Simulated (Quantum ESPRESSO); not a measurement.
Quantum ESPRESSO run on CaGe₂Pd₂ (I4mm, 5 atoms in the cell): self-consistent single point

Computed with PBEsol, PSlibrary ultrasoft (PBE) pseudopotentials (plane waves; Quantum ESPRESSO).

Input as run:

```fortran
&CONTROL
  calculation = 'scf'
  outdir = './tmp/'
  pseudo_dir = './'
  tprnfor = .true.
  tstress = .true.
/
&SYSTEM
  ibrav = 0
  nat = 5
  ntyp = 3
  ecutwfc = 50
  ecutrho = 600
  occupations = 'smearing'
  smearing = 'gauss'
  degauss = 0.0073499
  input_dft = 'pbesol'
/
&ELECTRONS
  conv_thr = 1.0d-9
  mixing_beta = 0.4
/
ATOMIC_SPECIES
Ca    40.0780  Ca.pbe-spn-rrkjus_psl.1.0.0.UPF
Ge    72.6300  Ge.pbe-n-rrkjus_psl.1.0.0.UPF
Pd   106.4200  Pd.pbe-n-rrkjus_psl.1.0.0.UPF
ATOMIC_POSITIONS {crystal}
Ca    0.00496900    0.00496900    0.00000000
Ge    0.37621000    0.37621000    0.00000000
Ge    0.62379000    0.62379000    0.00000000
Pd    0.75000000    0.25000000    0.50000000
Pd    0.25000000    0.75000000    0.50000000
K_POINTS {automatic}
5 5 5  0 0 0
CELL_PARAMETERS {angstrom}
  -2.14380700     2.14380700     5.03077500
   2.14380700    -2.14380700     5.03077500
   2.14380700     2.14380700    -5.03077500
```

Output, abridged:

```
     file Ca.pbe-spn-rrkjus_psl.1.0.0.UPF: wavefunction(s)  3S renormalized
     file Pd.pbe-n-rrkjus_psl.1.0.0.UPF: wavefunction(s)  4D renormalized

     Message from routine setup:
     using ibrav=0 with symmetry is DISCOURAGED, use correct ibrav instead
     G-vector sticks info
     --------------------
     sticks:   dense  smooth     PW     G-vecs:    dense   smooth      PW
     Sum        5211    1719    517               155111    29735    4859

     bravais-lattice index     =            0
     lattice parameter (alat)  =      11.0997  a.u.
     unit-cell volume          =     624.1125 (a.u.)^3
     number of atoms/cell      =            5
     number of atomic types    =            3
     number of electrons       =        38.00
     number of Kohn-Sham states=           23
     kinetic-energy cutoff     =      50.0000  Ry
     charge density cutoff     =     600.0000  Ry
     scf convergence threshold =      1.0E-09
     mixing beta               =       0.4000
     number of iterations used =            8  plain     mixing
     Exchange-correlation= PBESOL
                           (   1   4  10   8   0   0   0)

     crystal axes: (cart. coord. in units of alat)
               a(1) = (  -0.364983   0.364983   0.856490 )
               a(2) = (   0.364983  -0.364983   0.856490 )
               a(3) = (   0.364983   0.364983  -0.856490 )

     reciprocal axes: (cart. coord. in units 2 pi/alat)
               b(1) = (  0.000000  1.369926  0.583778 )
               b(2) = (  1.369926  0.000000  0.583778 )
               b(3) = (  1.369926  1.369926  0.000000 )

     ./Ca.pbe-spn-rrkjus_psl.1.0.0.UPF
     Pseudo is Ultrasoft + core correction, Zval = 10.0
     Using radial grid of 1169 points,  6 beta functions with:
     Q(r) pseudized with 0 coefficients

     ./Ge.pbe-n-rrkjus_psl.1.0.0.UPF
     Pseudo is Ultrasoft + core correction, Zval =  4.0
     Using radial grid of 1207 points,  4 beta functions with:
     Q(r) pseudized with 0 coefficients

     ./Pd.pbe-n-rrkjus_psl.1.0.0.UPF
     Pseudo is Ultrasoft + core correction, Zval = 10.0
     Using radial grid of 1235 points,  6 beta functions with:
     Q(r) pseudized with 0 coefficients

     atomic species   valence    mass     pseudopotential
     Ca               10.00    40.07800     Ca( 1.00)
     Ge                4.00    72.63000     Ge( 1.00)
     Pd               10.00   106.42000     Pd( 1.00)

      8 Sym. Ops. (no inversion) found

   Cartesian axes

     site n.     atom                  positions (alat units)
         1        Ca     tau(   1) = (   0.0000000   0.0000000   0.0085118  )
         2        Ge     tau(   2) = (   0.0000000   0.0000000   0.6444399  )
         3        Ge     tau(   3) = (   0.0000000   0.0000000   1.0685393  )
         4        Pd     tau(   4) = (  -0.0000000   0.3649832   0.4282448  )
         5        Pd     tau(   5) = (   0.3649832  -0.0000000   0.4282448  )

     number of k points=    18  Gaussian smearing, width (Ry)=  0.0073
                       cart. coord. in units 2pi/alat
        k(    1) = (   0.0000000   0.0000000   0.0000000), wk =   0.0160000
        k(    2) = (   0.2739852   0.2739852   0.0000000), wk =   0.0640000
        k(    3) = (   0.5479704   0.5479704   0.0000000), wk =   0.0640000
   [... 15 lines left out ...]

     Dense  grid:   155111 G-vectors     FFT dimensions: (  90,  90,  90)

     Smooth grid:    29735 G-vectors     FFT dimensions: (  50,  50,  50)

     Initial potential from superposition of free atoms

     starting charge      37.9926, renormalised to      38.0000

     Self-consistent Calculation

     iteration #  1     ecut=    50.00 Ry     beta= 0.40
     Davidson diagonalization with overlap
     ethr =  1.00E-02,  avg # of iterations =  5.2

     Threshold (ethr) on eigenvalues was too large:
     Diagonalizing with lowered threshold

     Davidson diagonalization with overlap
     ethr =  6.46E-04,  avg # of iterations =  6.2

     total energy              =    -233.68098199 Ry
     estimated scf accuracy    <       0.37331690 Ry

     iteration #  2     ecut=    50.00 Ry     beta= 0.40
     Davidson diagonalization with overlap
     ethr =  9.82E-04,  avg # of iterations =  2.2

     total energy              =    -233.78076078 Ry
     estimated scf accuracy    <       0.22470549 Ry

     iteration #  3     ecut=    50.00 Ry     beta= 0.40
     Davidson diagonalization with overlap
     ethr =  5.91E-04,  avg # of iterations =  2.0

     total energy              =    -233.80838431 Ry
     estimated scf accuracy    <       0.00882745 Ry

   [... 7 blocks of this kind left out ...]

     iteration # 11     ecut=    50.00 Ry     beta= 0.40
     Davidson diagonalization with overlap
     ethr =  2.45E-10,  avg # of iterations =  8.3

     total energy              =    -233.81518112 Ry
     estimated scf accuracy    <       0.00000024 Ry

     iteration # 12     ecut=    50.00 Ry     beta= 0.40
     Davidson diagonalization with overlap
     ethr =  2.45E-10,  avg # of iterations =  5.1

     End of self-consistent calculation

          k = 0.0000 0.0000 0.0000 (  3749 PWs)   bands (ev):

   -30.4496 -11.5142 -11.5142 -11.4906  -0.7840   2.0926   4.4966   5.5562
     5.5562   5.7260   7.0315   7.1621   7.1621   7.6008   7.9383   8.2691
     8.8054   9.5712   9.5712  11.2895  12.0966  12.0966  13.4143

          k = 0.2740 0.2740 0.0000 (  3725 PWs)   bands (ev):

   -30.4485 -11.5284 -11.5251 -11.4882  -0.3444   2.1978   4.7734   5.3298
     5.8852   6.1230   6.3270   6.6661   7.4043   7.5588   7.6126   7.9926
     8.1709   9.1522   9.8234   9.9756  10.8169  13.9551  13.9764

   [... 16 blocks of this kind left out ...]

     the Fermi energy is    10.3211 ev

!    total energy              =    -233.81518116 Ry
     estimated scf accuracy    <          4.3E-10 Ry
     smearing contrib. (-TS)   =      -0.00051744 Ry
     internal energy E=F+TS    =    -233.81466372 Ry

     The total energy is F=E-TS. E is the sum of the following terms:
     one-electron contribution =     -33.27436104 Ry
     hartree contribution      =      44.28013571 Ry
     xc contribution           =     -68.18365573 Ry
     ewald contribution        =    -176.63678267 Ry

     convergence has been achieved in  12 iterations

     Forces acting on atoms (cartesian axes, Ry/au):

     atom    1 type  1   force =     0.00000000    0.00000000   -0.00668177
     atom    2 type  2   force =     0.00000000    0.00000000    0.00237622
     atom    3 type  2   force =    -0.00000000    0.00000000    0.00042509
     atom    4 type  3   force =     0.00000000    0.00000000    0.00194023
     atom    5 type  3   force =     0.00000000    0.00000000    0.00194023

     Total force =     0.007616     Total SCF correction =     0.000023

          total   stress  (Ry/bohr**3)                   (kbar)     P=        5.16
   0.00000841   0.00000000  -0.00000000            1.24        0.00       -0.00
   0.00000000   0.00000841   0.00000000            0.00        1.24        0.00
   0.00000000   0.00000000   0.00008839            0.00        0.00       13.00

   JOB DONE.
```

The run converged in 12 iterations.

The starting cell comes from a database of computed structures (which also holds hypothetical and non-ambient phases and stackings), without a prior relaxation at this level. Its lattice was rescaled by up to half a per cent. One atom was moved a little off its site on purpose. Spin polarisation is off.

Cost on one core of a shared machine: roughly 2 min.
